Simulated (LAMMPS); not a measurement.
LAMMPS input (classical MD, pair style meam, file AlSiMgCuFe.meam):

```
units metal
atom_style atomic
atom_modify map array
boundary p p p
read_data cell.data
pair_style meam
pair_coeff * * library.meam AlS SiS MgS CuS FeS AlSiMgCuFe.meam AlS SiS MgS CuS FeS
mass 1 26.9815
mass 2 28.0850
mass 3 24.3050
mass 4 63.5460
mass 5 55.8450
neighbor 1.5 bin
neigh_modify every 1 delay 0 check yes one 6000 page 200000
timestep 0.001
compute xu all property/atom xu yu zu
thermo_style custom step temp pe etotal enthalpy press vol lx ly lz
thermo_modify norm no flush no
thermo 1000
fix br all box/relax aniso 0 vmax 0.001
min_style cg
minimize 0 0.0001 3000 15000
unfix br
velocity all create 600 3318839 dist gaussian mom yes
fix md0 all npt temp 300 300 0.1 aniso 0 0 1.0 drag 1.0
run 10000
unfix md0
fix md0 all npt temp 300 300 0.1 aniso 0 0 1.0
run 30000
unfix md0
change_box all x final 0 24.17876 y final 0 24.14103 z final 0 24.12816 remap units box
fix md0 all nvt temp 300 300 0.1
run 3000
unfix md0
fix md0 all nvt temp 300 300 1.0
run 30000
unfix md0
fix md0 all nve
run 8000
unfix md0
```

The data file holds Al (fcc) with 10 % of Al sites Si, 864 atoms, at 300 K and 0 GPa, heated as the crystal. This is a supersaturated solid solution: at equilibrium nearly all the Si would separate out, which a run this short can't show.

End of the log (thermodynamic rows were taken more often than the input's `thermo 1000` and are thinned here):

```
# run of 8000 steps: all nve
   Step         temp           pe       etotal        press          vol           lx           ly           lz
  76004      288.337      -2974.6     -2942.44      1070.31      14083.6      24.1788       24.141      24.1282
  76324      298.198     -2975.71     -2942.44      119.413      14083.6      24.1788       24.141      24.1282
  76644      301.617     -2976.09     -2942.44      415.595      14083.6      24.1788       24.141      24.1282
  76964      297.372     -2975.62     -2942.45      324.088      14083.6      24.1788       24.141      24.1282
  77284      300.886        -2976     -2942.44      847.741      14083.6      24.1788       24.141      24.1282
  77604      295.078     -2975.35     -2942.43      981.793      14083.6      24.1788       24.141      24.1282
  77924      293.162     -2975.14     -2942.43      721.467      14083.6      24.1788       24.141      24.1282
  78244      300.769     -2975.99     -2942.44      506.713      14083.6      24.1788       24.141      24.1282
  78564      308.299     -2976.83     -2942.44      1213.14      14083.6      24.1788       24.141      24.1282
  78884      305.184     -2976.48     -2942.44     -63.5468      14083.6      24.1788       24.141      24.1282
  79204      302.898     -2976.23     -2942.44      490.461      14083.6      24.1788       24.141      24.1282
  79524      293.491     -2975.19     -2942.45      1081.28      14083.6      24.1788       24.141      24.1282
  79844      300.197     -2975.96     -2942.47      1104.28      14083.6      24.1788       24.141      24.1282
  80164      292.043     -2975.04     -2942.46      1141.86      14083.6      24.1788       24.141      24.1282
  80484      300.252     -2975.95     -2942.45       1427.1      14083.6      24.1788       24.141      24.1282
  80804      293.074     -2975.14     -2942.45      603.902      14083.6      24.1788       24.141      24.1282
  81124      297.715     -2975.65     -2942.44      292.985      14083.6      24.1788       24.141      24.1282
  81444      298.939     -2975.78     -2942.43      547.647      14083.6      24.1788       24.141      24.1282
  81764      291.465     -2974.95     -2942.44      1193.91      14083.6      24.1788       24.141      24.1282
  82084      302.342     -2976.17     -2942.44      965.709      14083.6      24.1788       24.141      24.1282
  82404      293.879     -2975.22     -2942.44      881.502      14083.6      24.1788       24.141      24.1282
  82724      292.014     -2975.02     -2942.44      152.268      14083.6      24.1788       24.141      24.1282
  83044      285.807     -2974.32     -2942.44      1099.62      14083.6      24.1788       24.141      24.1282
  83364       290.82     -2974.88     -2942.44      215.661      14083.6      24.1788       24.141      24.1282
  83684      293.645      -2975.2     -2942.44      1086.51      14083.6      24.1788       24.141      24.1282
```

```yaml
state_found: crystal; no diffusion seen in 30 ps
density: 2.7601 ± 0.0004 g/cm³
volume_per_atom: 16.299 ± 0.003 Å³
enthalpy_per_atom: -3.4048 ± 0.0002 eV
first peak of g(r), Al-Si: 2.66 Å, height 2.8
coordination number of Al by Si: 1.17 (counted to 3.50 Å)
```
